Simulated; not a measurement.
## Effect of Ge on a Se site, symmetric start on Bi2Se3

The reference is a 15-atom supercell of Bi2Se3 in the Bi2Te3 type structure (space group R-3m, No. 166; a = 4.145 Å, c = 29.266 Å (hexagonal axes)) at its relaxed geometry.

Modification: a neutral Ge on a Se site, symmetric start, atoms relaxed at fixed cell.

The values are results of r2SCAN+rVV10 (plane waves to 500 eV, PAW, no spin-orbit coupling), not measurements. Γ-centred 3×4×4 mesh, Fermi–Dirac width 0.01 eV.

```csv
quantity,base,changed,shift
pressure,0.0 GPa,-0.3 GPa,-0.3 GPa
energy gained by relaxation,–,0.10 eV,–
largest displacement of a host atom from its site in the perfect cell,–,0.07 Å,–
mean distance from the defect site to its nearest host atoms,3.08 Å,3.02 Å,-0.06 Å
```

Final structure:

```xyz
15
Lattice="2.0723 1.1964 9.7553 -6.2169 3.5893 0.0000 0.0000 -7.1787 0.0000" Properties=species:S:1:pos:R:3 pbc="T T T"
Bi    -4.0883     2.4254     1.9181
Bi    -0.0560    -4.7514     1.9186
Bi    -2.0705    -1.2621     1.9186
Bi    -4.2009     2.3604     7.8372
Bi    -0.0018    -4.7201     7.8367
Bi    -2.0163    -1.2308     7.8367
Ge    -2.0723    -3.5893     0.0000
Se    -4.1438    -0.0015     0.0000
Se    -0.0008     0.0015     0.0000
Se    -2.0708    -3.5885     6.2602
Se    -4.1481     0.0016     6.2686
Se    -0.0004    -0.0039     6.2686
Se    -0.0015    -2.3937     3.4951
Se    -2.0719     1.2003     3.4866
Se    -4.1411    -2.3945     3.4866
```

Cost of the whole job for the changed cell (relaxation, final SCF and bands): about 15 core-minutes (a rough figure).

The magnetic state is the one reached from the starting moments; the real material's order can differ, and small cells can't hold many antiferromagnetic ones. In so small a cell the defect repeats every few ångströms: this is an ordered compound, not a dilute defect. The mesh was chosen for an insulator and is coarse for the gapless case. The defect started on the symmetric site and kept its symmetry, so it may sit on a saddle. The defect cell is spin-polarised and ends with 2.0 μB.

The program is an electronic-structure code.
